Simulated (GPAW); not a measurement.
**Short convergence ladders for BP (R3m, 2 atoms in the cell)**

```yaml
crystal:
  lattice:
    - [0.00000, 2.28135, 2.28135]
    - [2.28135, 0.00000, 2.28135]
    - [2.28135, 2.28135, 0.00000]
  atoms:
    - { symbol: B, position: [0.00633, 0.00633, 0.00633] }
    - { symbol: P, position: [0.25000, 0.25000, 0.25000] }
```

Base method: PBE, LCAO dzp, GPAW PAW datasets PBE (gpaw-data 1.0.1) in GPAW.

Base settings: mode = lcao; h = 0.18 Å; basis = dzp; xc = PBE; kpts = 3 3 3; mesh shift (steps) = 0 0 0; occupations.name = fermi-dirac; occupations.width = 0.05 eV; convergence.forces = 0.001 eV/Å; symmetry.symmorphic = false.

Core times come from one kind of shared machine, to one figure; runs under 30 s give none.

**The real-space grid spacing h**

h is the spacing asked for. The code rounds it to a whole number of grid points, so nearby values can give the same grid, as 0.18 Å and 0.147 Å do here.

The second cell is the first with its lattice scaled by 0.98.

The mesh stays at the base's, so the ladder's end is converged at best in this setting alone.

Only quantities that move along the ladder and can be compared are tabulated; the gap is left out on so coarse a mesh.

| h | free energy less the last step's (meV/atom) | energy of the compressed cell less the first (meV/atom) | largest difference of a force vector from the last step's (eV/Å) | core time / last (rough) |
|---|---|---|---|---|
| 0.19 Å | 107.11 | 34.90 | 0.026 | – |
| 0.147 Å | 20.45 | 44.37 | 0.005 | 0.3 |
| 0.127 Å | 4.26 | 46.04 | 0.003 | 0.4 |
| 0.116 Å | 0.00 | 46.54 | 0.000 | 1 |

Coarsest h in the table that holds the forces within 0.02 eV/Å of the last step, with all finer ones: 0.147 Å, at about 0.3 of the last step's time; the step before is off by 0.026 eV/Å.

Coarsest h that holds the energy of the compressed cell less the first within 2 meV/atom of the last step, with all finer ones: 0.127 Å, at about 0.4 of the last step's time; the step before is off by 2.2 meV/atom.

Coarsest h that holds the free energy within 5 meV/atom: not settled: the last two steps still differ by 4.3 meV/atom, over half the tolerance, so the ladder does not show it.

**The setting basis**

Moved along: basis.

The second cell is the first with its lattice scaled by 0.98.

The mesh stays at the base's, so the ladder's end is converged at best in this setting alone.

The sets are ordered by size and need not be nested.

Only quantities that move along the ladder and can be compared are tabulated; the gap is left out on so coarse a mesh.

| basis (functions) | free energy less the last step's (meV/atom) | energy of the compressed cell less the first (meV/atom) | largest difference of a force vector from the last step's (eV/Å) |
|---|---|---|---|
| sz(dzp) (8) | 664.42 | 80.50 | 0.241 |
| dz(dzp) (16) | 399.63 | 73.10 | 0.037 |
| szp(dzp) (18) | 251.21 | 48.78 | 0.062 |
| dzp (26) | 0.00 | 44.37 | 0.000 |

Coarsest basis (functions) that holds the free energy within 5 meV/atom: not settled: the last two steps still differ by 250 meV/atom, over half the tolerance, so the ladder does not show it.

Coarsest basis (functions) that holds the forces within 0.02 eV/Å: not settled: the last two steps still differ by 0.062 eV/Å, over half the tolerance, so the ladder does not show it.

Coarsest basis (functions) that holds the energy of the compressed cell less the first within 2 meV/atom: not settled: the last two steps still differ by 4.4 meV/atom, over half the tolerance, so the ladder does not show it.

On the base run: the starting cell has typed, rounded lattice constants, without a prior relaxation at this level. Its lattice was rescaled by up to half a per cent. One atom was moved a little off its site on purpose. Values carry the incompleteness of an atom-centred basis. In the base run, forces exceed 1 eV/Å.

Left out of this page: 3 runs of the series unsound by tests on forces, stress, charge or solver warnings; 9 runs of the series outside the window shown, repeating another row's setting, or not comparable.
